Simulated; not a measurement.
Start of a relaxation of a free linear chain of Li atoms:

```yaml
crystal:
  lattice:
    - [11.00000, 0.00000, 0.00000]
    - [0.00000, 11.00000, 0.00000]
    - [0.00000, 0.00000, 5.80000]
  atoms:
    - { symbol: Li, position: [0.50000, 0.50000, 0.00000] }
    - { symbol: Li, position: [0.50000, 0.50000, 0.50000] }
```

These are PBE (plane waves to 420 eV, PAW) values and carry that method's errors. Mesh 1×1×52. No spin polarisation, so a magnetic state wasn't tested. It repeats along c; a and b span vacuum. A hypothetical model. Fermi–Dirac width 0.02 eV. The period is free. Symmetry keeps the chain straight and evenly spaced, so pairing or buckling of the atoms wasn't tested.

Question: What does it relax into, and how much energy is released?

Answer: The free energy falls by 0.007 eV a period.

```yaml
crystal:
  lattice:
    - [11.00000, 0.00000, 0.00000]
    - [0.00000, 11.00000, 0.00000]
    - [0.00000, 0.00000, 5.96839]
  atoms:
    - { symbol: Li, position: [0.50000, 0.50000, 0.00000] }
    - { symbol: Li, position: [0.50000, 0.50000, 0.50000] }
```
